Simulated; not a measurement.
A structure of (BaO)7/(KF)13 rock salt (001) superlattice on KF off equilibrium:

```xyz
40
Lattice="3.8325 0.0000 0.0000 0.0000 3.8325 0.0000 0.0000 0.0000 55.3305" Properties=species:S:1:pos:R:3 pbc="T T T"
Ba     0.0000     0.0000     0.0000
O      1.9163     1.9163     0.0000
Ba     1.9163     1.9163     2.8715
O      0.0000     0.0000     2.8715
Ba     0.0000     0.0000     5.7430
O      1.9163     1.9163     5.7430
Ba     1.9163     1.9163     8.6145
O      0.0000     0.0000     8.6145
Ba     0.0000     0.0000    11.4860
O      1.9163     1.9163    11.4860
Ba     1.9163     1.9163    14.3575
O      0.0000     0.0000    14.3575
Ba     0.0000     0.0000    17.2290
O      1.9163     1.9163    17.2290
K      1.9163     1.9163    20.0197
F      0.0000     0.0000    20.0197
K      0.0000     0.0000    22.7297
F      1.9163     1.9163    22.7297
K      1.9163     1.9163    25.4398
F      0.0000     0.0000    25.4398
K      0.0000     0.0000    28.1498
F      1.9163     1.9163    28.1498
K      1.9163     1.9163    30.8598
F      0.0000     0.0000    30.8598
K      0.0000     0.0000    33.5697
F      1.9163     1.9163    33.5697
K      1.9163     1.9163    36.2797
F      0.0000     0.0000    36.2797
K      0.0000     0.0000    38.9898
F      1.9163     1.9163    38.9898
K      1.9163     1.9163    41.6998
F      0.0000     0.0000    41.6998
K      0.0000     0.0000    44.4098
F      1.9163     1.9163    44.4098
K      1.9163     1.9163    47.1198
F      0.0000     0.0000    47.1198
K      0.0000     0.0000    49.8298
F      1.9163     1.9163    49.8298
K      1.9163     1.9163    52.5397
F      0.0000     0.0000    52.5397
```

Computed with PBE (plane waves to 420 eV, PAW). Scalar-relativistic, without spin–orbit coupling. Its k-point mesh 6×6×1, Fermi–Dirac width 0.01 eV.

Question: What forces act on the atoms (eV/Å, in the order given), and what is the pressure?

Answer: 
| atom | Fx | Fy | Fz |
|---|---|---|---|
| Ba1 | 0.000 | 0.000 | -0.024 |
| O2 | 0.000 | 0.000 | 0.252 |
| Ba3 | 0.000 | 0.000 | -0.032 |
| O4 | 0.000 | 0.000 | -0.063 |
| Ba5 | 0.000 | 0.000 | -0.002 |
| O6 | 0.000 | 0.000 | 0.008 |
| Ba7 | 0.000 | 0.000 | 0.000 |
| O8 | 0.000 | 0.000 | 0.000 |
| Ba9 | 0.000 | 0.000 | 0.002 |
| O10 | 0.000 | 0.000 | -0.008 |
| Ba11 | 0.000 | 0.000 | 0.032 |
| O12 | 0.000 | 0.000 | 0.063 |
| Ba13 | 0.000 | 0.000 | 0.024 |
| O14 | 0.000 | 0.000 | -0.252 |
| K15 | 0.000 | 0.000 | 0.049 |
| F16 | 0.000 | 0.000 | 0.000 |
| K17 | 0.000 | 0.000 | 0.011 |
| F18 | 0.000 | 0.000 | 0.024 |
| K19 | 0.000 | 0.000 | 0.000 |
| F20 | 0.000 | 0.000 | -0.002 |
| K21 | 0.000 | 0.000 | 0.000 |
| F22 | 0.000 | 0.000 | 0.000 |
| K23 | 0.000 | 0.000 | 0.000 |
| F24 | 0.000 | 0.000 | 0.000 |
| K25 | 0.000 | 0.000 | 0.000 |
| F26 | 0.000 | 0.000 | 0.000 |
| K27 | 0.000 | 0.000 | 0.000 |
| F28 | 0.000 | 0.000 | 0.000 |
| K29 | 0.000 | 0.000 | 0.000 |
| F30 | 0.000 | 0.000 | 0.000 |
| K31 | 0.000 | 0.000 | 0.000 |
| F32 | 0.000 | 0.000 | 0.000 |
| K33 | 0.000 | 0.000 | 0.000 |
| F34 | 0.000 | 0.000 | 0.000 |
| K35 | 0.000 | 0.000 | 0.000 |
| F36 | 0.000 | 0.000 | 0.002 |
| K37 | 0.000 | 0.000 | -0.011 |
| F38 | 0.000 | 0.000 | -0.024 |
| K39 | 0.000 | 0.000 | -0.049 |
| F40 | 0.000 | 0.000 | 0.000 |

Pressure: 0.83 GPa.
